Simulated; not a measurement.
**The (10-11) surface of TiB2 in its 1x1 cell (cut with top plane Ti, bottom plane Ti), outermost plane spacing 0.34 Å in the ideal cut (one of several cuts of this face), with 1 Ti a cell over the bulk's ratio**

The numbers are results of PBE (plane waves to 420 eV, PAW), not measurements.

Model: 16-atom slab, B10Ti6, 10.2 Å thick at the start (thin: gaps and levels are the slab's own), 13x9x1 mesh, Fermi-Dirac 0.1 eV, dipole correction, all atoms relaxed; held to the part of the start's symmetry that mesh and held atoms allow; no spin, no spin-orbit, no U.

```yaml
work_function_of_the_top_face: 3.42 eV
energy_released_by_relaxation: 0.16 eV
cost: roughly 5 core-minutes
```
